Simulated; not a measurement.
```
CELL_PARAMETERS angstrom
      3.39662     0.00000     0.00000
     -1.69831     2.94156     0.00000
      0.00000     0.00000    25.03151
ATOMIC_POSITIONS crystal
  B  0.00000 0.00000 0.99976
  As 0.00000 0.00000 0.08374
  B  0.66667 0.33333 0.11167
  As 0.66667 0.33333 0.19473
  B  0.33333 0.66667 0.22247
  As 0.33333 0.66667 0.30565
  B  0.00000 0.00000 0.33341
  As 0.00000 0.00000 0.41659
  B  0.66667 0.33333 0.44435
  As 0.66667 0.33333 0.52753
  B  0.33333 0.66667 0.55528
  As 0.33333 0.66667 0.63840
  B  0.00000 0.00000 0.66618
  As 0.00000 0.00000 0.75017
  B  0.33333 0.66667 0.77809
  As 0.33333 0.66667 0.86114
  B  0.66667 0.33333 0.88887
  As 0.66667 0.33333 0.97198
```

Level of theory: PBE (plane waves to 420 eV, PAW). Scalar-relativistic, without spin–orbit coupling; PBE gaps are too small against experiment. Its k-point mesh 9×9×2, Fermi–Dirac width 0.01 eV.

Question: Which polytype is this, and how does it compare with the cubic form?

Answer: BAs 9H (hccccchcc), stacking ACBACBABC, hexagonality 22 %, space group P3m1 (a stacking that need not occur in nature); +0.6 meV/atom against 3C, layer spacing over a = 0.8188 (ideal 0.8165).
